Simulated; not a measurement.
**SrVO3 with two functionals, tensor shear ε_xy = −1.73 %**

Consider SrVO3 in the cubic perovskite structure (space group Pm-3m, No. 221; a = 3.8581 Å). Axes: x, y, z lie along the cube axes.

(Cell as relaxed with PBE.)

Levels (PAW, earlier PAW set): PBE (420 eV, no spin-orbit coupling); r2SCAN (500 eV, without spin-orbit coupling).

Each level relaxes its own structure.

```json
[
 {"base": "volume per atom", "PBE": "11.49 Å³", "r2SCAN": "11.34 Å³"},
 {"base": "lattice parameter a", "PBE": "3.858 Å", "r2SCAN": "3.842 Å"},
 {"base": "band gap", "PBE": "zero", "r2SCAN": "zero"},
 {"base": "largest site moment", "PBE": "0.00 μB", "r2SCAN": "0.82 μB"}
]
```

The change: a pure shear with ε_xy = ε_yx = -0.0173; the atoms relax in the strained cell.

```json
[
 {"quantity": "pressure (mean of the normal stresses, compression positive)", "PBE": "0.1 GPa", "r2SCAN": "0.1 GPa"},
 {"quantity": "energy relative to the base (free energy F)", "PBE": "+5.0 meV/atom", "r2SCAN": "+5.4 meV/atom"},
 {"quantity": "shortest interatomic distance", "PBE": "1.929 Å", "r2SCAN": "1.921 Å"}
]
```

PBE's energy relative to the base lies 0.4 meV/atom below r2SCAN's; PBE's shortest interatomic distance lies 0.008 Å above r2SCAN's (0.4 %); the two agree on the pressure. Neither level is exact; r2SCAN is the comparison here, not a measurement.

The r2SCAN runs are ferromagnetic and the PBE runs non-magnetic, so the comparison is between two magnetic states as well as two functionals; real SrVO3 is a paramagnetic metal without ordered moments. Other magnetic orders were not tried. Without a gap, meshes like the base's 12×12×12 leave anisotropic stresses uncertain by several tenths of a GPa, and small strain energies with them. Stability against distortions was not tested. The moment seeded on V vanished in the PBE base and stayed in the r2SCAN base. No Hubbard U is applied, and correlation can decide whether such a compound is a metal. Spin-polarised in the final run: r2SCAN tensor shear ε_xy = −1.73 % and r2SCAN base; the other runs are not.
